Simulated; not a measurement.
For ZrO₂ (P4₂/nmc, No. 137; high-temperature phase), LDA (PAW) gives:

equilibrium lattice constant a: 3.558 Å
lattice parameter c: 5.113 Å
bulk modulus: 205 GPa

Q: What does r²SCAN+rVV10 (PAW) give for the same quantities?

A: 
- lattice constant a: 3.593 Å (goes up by 1.0 %)
- lattice parameter c: 5.204 Å (goes up by 1.8 %)
- bulk modulus: 189 GPa (falls by 7.8 %)

Changes are worked out from the printed values.

Unless a cell is named, each level is at its own relaxed cell (LDA 10.78, r²SCAN+rVV10 11.20 Å³/atom).

The program's density-functional and Hartree–Fock values are scalar-relativistic unless marked +SOC, with PAW data made under PBE.
